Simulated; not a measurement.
The reference is Li in the bcc (W type) structure (space group Im-3m, No. 229; a = 3.435 Å).

The other end (x = 1) is Na in the bcc (W type) structure (space group Im-3m, No. 229): 36.25 Å³/atom, gap zero.

Level of theory: PBEsol, spin-orbit coupling left out, earlier PAW set.

Before the change:

```
Item                Value
---------------  --------
Volume per atom  20.26 Å³
```

Perturbation: Na replaces 33.3 % of the Li, ordered in a cell of 3 atoms (starting symmetry I4/mmm) and fully relaxed.

Tabulated Pauling electronegativity and covalent radius: Li 0.98, 1.28 Å; Na 0.93, 1.66 Å.

Starting cell:

```
NaLi2
1.0
    0.00000    -3.71266     0.00000
    0.00000     0.00000    -3.71266
    5.56899     1.85633     1.85633
Li Na
2 1
Direct
  0.00000   0.00000   0.00000
  0.33333   0.33333   0.66667
  0.66667   0.66667   0.33333
```

### Question
Estimate the effect on the mixing energy.

### Answer
The mixing energy is +0.03 eV/atom (to 0.01 eV only: unlike meshes or grids).

### Question
What happens to the volume per atom?

### Answer
The volume per atom goes up by 5.15 Å³, from 20.26 Å³ to 25.41 Å³.

Each cell is one ordered arrangement of few atoms, which overstates ordering effects compared with a random alloy. Stability against distortions was not tested. Under x(Na) = 0.333, 3 atoms, I4/mmm the cell changed shape so far that it is another structure.
